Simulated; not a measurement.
This concerns the energy of one form of C over another. The value is E(A) − E(B), in meV per atom.

A: C (R-3m), 2 atoms in the cell; this is rhombohedral graphite, with its layers stacked ABC, k-point mesh 16×16×16 on the run's own vectors.
```xyz
2
Lattice="-1.2325 2.1347 0.0000 -2.4649 0.0000 0.0000 -1.2325 0.7116 3.3781" Properties=species:S:1:pos:R:3 pbc="T T T"
C     -1.2325     0.7116    -0.0004
C     -2.4649     1.4231     0.0004
```

B: C (graphite, P6₃/mmc), 4 atoms in the cell, k-point mesh 18×18×6 on the run's own vectors.
```
CELL_PARAMETERS angstrom
      2.46496     0.00000     0.00000
     -1.23248     2.13472     0.00000
      0.00000     0.00000     6.73314
ATOMIC_POSITIONS crystal
  C  0.66667 0.33333 0.75000
  C  0.00000 0.00000 0.75000
  C  0.00000 0.00000 0.25000
  C  0.33333 0.66667 0.25000
```

All numbers come from an electronic-structure code, plane waves with PAW, the program's default PAW set, cutoff 420 eV, 500 eV for r2SCAN. The structures are at rest with PBE+D3(BJ); other levels are single points on them. Neutral cells; Fermi-Dirac smearing of at most 0.05 eV in the solids, energies taken to zero width. The lattices are those relaxed with PBE+D3(BJ), so at other levels the solids can be strained, which adds to the spread. A dispersion term (D3(BJ), or D4 for r2SCAN) was computed beside these levels and is taken off wherever the name lacks it. Nuclei at rest; no vibrational terms.

### Question
Estimate the value that PBE returns for this input.

### Answer
-1 meV/atom for A less B, too close to call. The two k-point meshes sample the bands' touching near K differently, which can shift the difference by as much, so its sign carries no meaning: the two stackings are nearly degenerate.

### Question
List the value at the remaining levels and say how far they part.

### Answer
```json
[
 {"Method": "PBE+D3(BJ)", "value (meV/atom)": "0", "less PBE": "1"},
 {"Method": "r2SCAN", "value (meV/atom)": "-1", "less PBE": "0"}
]
```

The levels shown span only 1 meV/atom, too little to tell them apart.
